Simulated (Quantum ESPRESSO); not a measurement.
# A self-consistent single point of Ta2CN (I4_1/amd, 8 atoms in the cell) with Quantum ESPRESSO

Method of the run: LDA (PZ), GBRV 1.5 ultrasoft (LDA) pseudopotentials (plane waves; Quantum ESPRESSO).

Input:

```fortran
&CONTROL
    calculation = 'scf'
    outdir = './tmp/'
    pseudo_dir = './'
    tprnfor = .true.
    tstress = .true.
/
&SYSTEM
    ibrav = 0
    nat = 8
    ntyp = 3
    ecutwfc = 40
    ecutrho = 320
    occupations = 'smearing'
    smearing = 'marzari-vanderbilt'
    degauss = 0.0036749
/
&ELECTRONS
    conv_thr = 1e-10
    mixing_beta = 0.5
/
ATOMIC_SPECIES
Ta   180.9479  ta_lda_v1.uspp.F.UPF
C     12.0110  c_lda_v1.2.uspp.F.UPF
N     14.0070  n_lda_v1.2.uspp.F.UPF
CELL_PARAMETERS {angstrom}
  -2.24829700     2.24829700     4.53744300
   2.24829700    -2.24829700     4.53744300
   2.24829700     2.24829700    -4.53744300
ATOMIC_POSITIONS {crystal}
Ta    0.75957000    0.75957000    0.00000000
Ta    0.50957000    0.00957000    0.50000000
Ta    0.99043000    0.49043000    0.50000000
Ta    0.24043000    0.24043000    0.00000000
C     0.00000000    0.00000000    0.00000000
C     0.75000000    0.25000000    0.50000000
N     0.50000000    0.50000000    0.00000000
N     0.25000000    0.75000000    0.50000000
K_POINTS {automatic}
6 6 6  0 0 0
```

Output, abridged:

```
     Message from routine setup:
     using ibrav=0 with symmetry is DISCOURAGED, use correct ibrav instead
     G-vector sticks info
     --------------------
     sticks:   dense  smooth     PW     G-vecs:    dense   smooth      PW
     Sum        2619    1319    455                59877    21131    4317

     bravais-lattice index     =            0
     lattice parameter (alat)  =      10.4702  a.u.
     unit-cell volume          =     619.1204 (a.u.)^3
     number of atoms/cell      =            8
     number of atomic types    =            3
     number of electrons       =        70.00
     number of Kohn-Sham states=           42
     kinetic-energy cutoff     =      40.0000  Ry
     charge density cutoff     =     320.0000  Ry
     scf convergence threshold =      1.0E-10
     mixing beta               =       0.5000
     number of iterations used =            8  plain     mixing
     Exchange-correlation= SLA  PZ   NOGX NOGC
                           (   1   1   0   0   0   0   0)

     crystal axes: (cart. coord. in units of alat)
               a(1) = (  -0.405787   0.405787   0.818947 )
               a(2) = (   0.405787  -0.405787   0.818947 )
               a(3) = (   0.405787   0.405787  -0.818947 )

     reciprocal axes: (cart. coord. in units 2 pi/alat)
               b(1) = (  0.000000  1.232173  0.610540 )
               b(2) = (  1.232173  0.000000  0.610540 )
               b(3) = (  1.232173  1.232173  0.000000 )

     ./ta_lda_v1.uspp.F.UPF
     Pseudo is Ultrasoft + core correction, Zval = 13.0
     Using radial grid of  921 points,  7 beta functions with:
     Q(r) pseudized with  6 coefficients,  rinner =    1.300   1.300   1.300
                                                       1.300   1.300   1.300
                                                       1.300

     ./c_lda_v1.2.uspp.F.UPF
     Pseudo is Ultrasoft + core correction, Zval =  4.0
     Using radial grid of  721 points,  4 beta functions with:
     Q(r) pseudized with  8 coefficients,  rinner =    1.100   1.100   1.100

     ./n_lda_v1.2.uspp.F.UPF
     Pseudo is Ultrasoft + core correction, Zval =  5.0
     Using radial grid of  729 points,  4 beta functions with:
     Q(r) pseudized with  8 coefficients,  rinner =    0.900   0.900   0.900

     atomic species   valence    mass     pseudopotential
     Ta               13.00   180.94790     Ta( 1.00)
     C                 4.00    12.01100     C ( 1.00)
     N                 5.00    14.00700     N ( 1.00)

     16 Sym. Ops., with inversion, found ( 8 have fractional translation)

   Cartesian axes

     site n.     atom                  positions (alat units)
         1        Ta     tau(   1) = (   0.0000000   0.0000000   1.2440948  )
         2        Ta     tau(   2) = (   0.0000000   0.4057870   0.0156746  )
         3        Ta     tau(   3) = (  -0.0000000   0.4057870   0.8032721  )
         4        Ta     tau(   4) = (   0.0000000   0.0000000   0.3937987  )
         5        C      tau(   5) = (   0.0000000   0.0000000   0.0000000  )
         6        C      tau(   6) = (   0.0000000   0.4057870   0.4094734  )
         7        N      tau(   7) = (   0.0000000   0.0000000   0.8189467  )
         8        N      tau(   8) = (   0.4057870   0.0000000   0.4094734  )

     number of k points=    30  Marzari-Vanderbilt smearing, width (Ry)=  0.0037
                       cart. coord. in units 2pi/alat
        k(    1) = (   0.0000000   0.0000000   0.0000000), wk =   0.0092593
        k(    2) = (   0.2053622   0.2053622   0.0000000), wk =   0.0370370
        k(    3) = (   0.4107245   0.4107245   0.0000000), wk =   0.0370370
   [... 27 lines left out ...]

     Dense  grid:    59877 G-vectors     FFT dimensions: (  60,  60,  60)

     Smooth grid:    21131 G-vectors     FFT dimensions: (  48,  48,  48)

     Initial potential from superposition of free atoms

     starting charge      69.9963, renormalised to      70.0000

     negative rho (up, down):  3.715E-01 0.000E+00

     Self-consistent Calculation

     iteration #  1     ecut=    40.00 Ry     beta= 0.50
     Davidson diagonalization with overlap
     ethr =  1.00E-02,  avg # of iterations =  2.0

     negative rho (up, down):  3.790E-01 0.000E+00

     total energy              =    -630.67519352 Ry
     estimated scf accuracy    <       2.27633479 Ry

     iteration #  2     ecut=    40.00 Ry     beta= 0.50
     Davidson diagonalization with overlap
     ethr =  3.25E-03,  avg # of iterations =  3.9

     negative rho (up, down):  3.832E-01 0.000E+00

     total energy              =    -631.38784556 Ry
     estimated scf accuracy    <       0.96233306 Ry

     iteration #  3     ecut=    40.00 Ry     beta= 0.50
     Davidson diagonalization with overlap
     ethr =  1.37E-03,  avg # of iterations =  2.1

     negative rho (up, down):  3.863E-01 0.000E+00

     total energy              =    -631.52993811 Ry
     estimated scf accuracy    <       0.02567676 Ry

   [... 9 blocks of this kind left out ...]

     iteration # 13     ecut=    40.00 Ry     beta= 0.50
     Davidson diagonalization with overlap
     ethr =  2.64E-12,  avg # of iterations =  4.5

     negative rho (up, down):  3.900E-01 0.000E+00

     total energy              =    -631.54471818 Ry
     estimated scf accuracy    <          1.0E-09 Ry

     iteration # 14     ecut=    40.00 Ry     beta= 0.50
     Davidson diagonalization with overlap
     ethr =  1.49E-12,  avg # of iterations =  2.1

     negative rho (up, down):  3.900E-01 0.000E+00

     End of self-consistent calculation

          k = 0.0000 0.0000 0.0000 (  2665 PWs)   bands (ev):

   -49.9732 -49.9216 -49.9196 -49.9185 -16.7628 -16.6279 -16.6279 -16.6174
   -16.6174 -16.4376 -16.4347 -16.4347 -16.4341 -16.2022 -16.1892 -16.1892
     2.2113   3.1588   6.2235   6.9715  12.7508  13.2061  13.4942  13.4942
    13.6118  13.6118  14.3182  14.5837  16.2635  16.2635  16.7918  16.7918
    17.0146  17.5523  17.5523  17.6034  19.5360  19.5785  20.1144  20.1144
    20.2225  20.2225

          k = 0.2054 0.2054 0.0000 (  2652 PWs)   bands (ev):

   -49.9664 -49.9247 -49.9220 -49.9199 -16.7233 -16.7085 -16.6998 -16.5464
   -16.5402 -16.5213 -16.4064 -16.4039 -16.3566 -16.2691 -16.2323 -16.1899
     2.5648   3.3967   6.5502   7.2881  11.9880  12.0002  13.1361  13.2068
    13.4774  13.7588  14.0495  14.3330  15.1081  15.3054  15.6068  15.8345
    16.9200  17.8538  18.5663  18.7394  19.4841  19.7611  20.0816  20.1302
    20.8214  21.9515

   [... 28 blocks of this kind left out ...]

     the Fermi energy is    19.3295 ev

!    total energy              =    -631.54471818 Ry
     estimated scf accuracy    <          3.2E-11 Ry
     smearing contrib. (-TS)   =      -0.00004983 Ry
     internal energy E=F+TS    =    -631.54466835 Ry

     The total energy is F=E-TS. E is the sum of the following terms:
     one-electron contribution =     -38.19941972 Ry
     hartree contribution      =      60.13726237 Ry
     xc contribution           =    -186.10495939 Ry
     ewald contribution        =    -467.37755161 Ry

     convergence has been achieved in  14 iterations

     negative rho (up, down):  3.900E-01 0.000E+00

     Forces acting on atoms (cartesian axes, Ry/au):

     atom    1 type  1   force =    -0.00000000   -0.00000000    0.00370456
     atom    2 type  1   force =     0.00000000    0.00000000    0.00370456
     atom    3 type  1   force =     0.00000000    0.00000000   -0.00370456
     atom    4 type  1   force =     0.00000000    0.00000000   -0.00370456
     atom    5 type  2   force =     0.00000000    0.00000000   -0.00000000
     atom    6 type  2   force =    -0.00000000    0.00000000    0.00000000
     atom    7 type  3   force =     0.00000000    0.00000000    0.00000000
     atom    8 type  3   force =     0.00000000    0.00000000    0.00000000

     Total force =     0.007409     Total SCF correction =     0.000005

     negative rho (up, down):  3.900E-01 0.000E+00
          total   stress  (Ry/bohr**3)                   (kbar)     P=     -263.33
  -0.00184615  -0.00000000  -0.00000000         -271.58       -0.00       -0.00
  -0.00000000  -0.00184615  -0.00000000           -0.00     -271.58       -0.00
  -0.00000000  -0.00000000  -0.00167799           -0.00       -0.00     -246.84

   JOB DONE.
```

The run converged in 14 iterations.

The starting cell comes from a database of computed structures (which also holds hypothetical and non-ambient phases and stackings), without a prior relaxation at this level. Its lattice was rescaled by a random factor within 2.5 % of one. Spin polarisation is off. With a pressure of about -26 GPa the cell is away from its equilibrium volume at this level.

Cost on one core of a shared machine: roughly 3 min.
